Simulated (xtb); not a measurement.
xtb 6.7.1, GFN2-xTB: Sr(nacnac)(Cp) (CC1=CC(C)=[N](C)->[Sr+][N]1C.c1cc[cH-]c1), 33 atoms. The geometry is a generated start, not checked to be a minimum at this level.

```yaml
method: GFN2-xTB
"--acc": 1 (default)
"--etemp (K)": 300 (default)
detailed input (--input): "none: ANC optimiser, Lindh (1995) Hessian, microcycle=20, maxdispl=1.0, hlow=0.01 (default)"
basis_functions: 84
valence_electrons: 78
```

The structure is relaxed from this start with --opt LEVEL for the levels crude, sloppy, loose, lax, normal, tight, vtight, extreme, once each. Up to the end of the extreme run atoms move by at most 0.86 Å along an axis.

Question: What is the loosest level that ends within 5 meV of the extreme run, and how many cycles does it take?

Answer: normal: 32 cycles against 53, ending 0.30 meV above.

```csv
level,cycles,energy above the extreme run (meV),gradient norm (eV/Å)
crude,1,78,0.12
sloppy,1,78,0.12
loose,1,78,0.12
lax,1,78,0.12
normal,32,0.30,0.016
tight,36,0.088,0.013
vtight,44,0.027,0.0021
extreme,53,—,0.0021
```
